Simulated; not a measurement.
Checking a run of the unnamed code on a sheet of TiSe2 (3 atoms in the cell). The aim is a self-consistent single point with DFT, PBE, plane waves, PAW files.

Cell that was meant: a = 3.6355 Å, b = 3.6355 Å, c = 16.9400 Å, α = 90.00°, β = 90.00°, γ = 120.00°.

Part of the input:

```yaml
crystal:
  lattice:
    - [1.92384700, 0.00000000, 0.00000000]
    - [-0.96192400, 1.66610000, 0.00000000]
    - [0.00000000, 0.00000000, 8.96427400]
  atoms:
    - { symbol: Ti, position: [0.00000000, 0.00000000, 0.50000000] }
    - { symbol: Se, position: [0.33333300, 0.66666700, 0.58677700] }
```

Output (repeated stretches shortened):

```
   [... lines left out ...]
Bands: 27, of which v1, the nominal top of the filled ones, is band 22 counted from 1 (21 counted from 0)
Symmetry: 12 space group operations
Space group: P-3m1 (ITA 164), of the structure as read, at distance tolerance 3.1e-5 Å
k-points: 8 of 49
Initial density: superposition of atomic densities (neutral atoms: chi_scale 0, normalization atom)
Initial wavefunctions: pseudopotential atomic-orbital guess
Eigensolver: davidson
Functional: x = pbe(κ = 0.804, μ = 0.2195149727645171), c = pbe(β = 0.06672455060314922)
SCF iter   1: F=—  HF=-13288.593759 eV  |F-HF|=—  |Δ(HF+E_count)|=         —  Δρ=7.40e-1  dr2=2.16e2  ethr=3.10e-3  ⟨swp⟩=22.4  Hψ=2484  notcnv=0
all-band conjugate gradients solve this SCF's bands
preconditioner: auto → LDOS
SCF iter   2: F=—  HF=-13267.800763 eV  |F-HF|=—  |Δ(HF+E_count)|=    2.08e1  Δρ=4.94e-1  dr2=1.01e2  ethr=3.10e-3  ⟨swp⟩=8.4  Hψ=1254  notcnv=0  defer=3
   [... lines left out ...]
SCF iter   9: F=—  HF=-13248.123277 eV  |F-HF|=—  |Δ(HF+E_count)|=   3.56e-5  Δρ=1.62e-4  dr2=5.85e-6  ethr=1.02e-7  ⟨swp⟩=4.1  Hψ=565  notcnv=0  defer=4
SCF iter  10: F=—  HF=-13248.123281 eV  |F-HF|=—  |Δ(HF+E_count)|=   4.52e-6  Δρ=4.92e-5  dr2=5.97e-7  ethr=1.33e-8  ⟨swp⟩=4.0  Hψ=528  notcnv=0  defer=4
SCF iter  11: F=-13248.123282 eV  HF=-13248.123282 eV  |F-HF|=1.83e-8  |Δ(HF+E_count)|=   6.22e-7  Δρ=1.26e-5  dr2=6.55e-8  ethr=2.27e-10  ⟨swp⟩=26.8  Hψ=2755  notcnv=0
SCF 1 converged in 11 iterations: F = -13248.123282 eV  dr2 = 6.55e-8
Free energy (F): -13248.123282 eV
Internal energy: -13248.105785 eV  (E = F + TS)
E sigma→0 (E₀):  -13248.114534 eV
Entropy (-TS):   -0.017496 eV (-5.832 meV/atom)
Fermi energy:    25.337981 eV
--- Forces (eV/Å), atoms counted from 1 ---
  atom   1  Ti    -0.00000000    -0.00000000     0.00000000
  atom   2  Se     0.00000000    -0.00000000   183.76879632
  atom   3  Se    -0.00000000     0.00000000  -183.76879632
--- Stress (GPa, compression-positive) ---
     2088.278473      -0.000000      -0.000000
        0.000000    2088.278473      -0.000000
       -0.000000      -0.000000    1593.580808
  P = ⅓ Tr σ = 1923.3793 GPa (19233.793 kbar)
  The stress holds the Pulay correction. Without it, at fixed plane waves, as pw.x and ABINIT print it: P = 1908.7727 GPa
```

**Question.** Can these results be used? Check the input.

**Answer.** The run is not sound. The fault is this: lattice multiplied by the bohr radius once too often. Bohr and ångström differ by a factor of 1.89; the cell that the program reads is then far too large or far too small. To fix it, give the lengths in the unit that the key or card expects. The run converged in 11 iterations without an error; against the sound input the free energy goes up by 64.3 eV/atom and the largest force goes from 0.417 to 183.8 eV/Å.

The sound input it was made from differs as follows (other fixes are possible):
```diff
-    - [1.92384700, 0.00000000, 0.00000000]
-    - [-0.96192400, 1.66610000, 0.00000000]
-    - [0.00000000, 0.00000000, 8.96427400]
+    - [3.63554300, 0.00000000, 0.00000000]
+    - [-1.81777200, 3.14847300, 0.00000000]
+    - [0.00000000, 0.00000000, 16.94002300]
```

With that input, the run converged in 8 iterations: free energy E − TS (on the zero of these files) -13441.1520 eV; Fermi level (on the code's own zero) -0.40 eV; pressure averaged over the cell with its vacuum -0.12 GPa; largest force (vector length) 0.417 eV/Å (DFT, PBE, plane waves, PAW files).

On the sound input: the starting cell was generated: these elements placed on a structure prototype, without a prior relaxation; it need not be a known phase or ordering of this composition. Its lattice was rescaled in the plane by a random factor within 2.5 % of one. Spin polarisation is off, so a magnetic state, if there is one, cannot be reached.
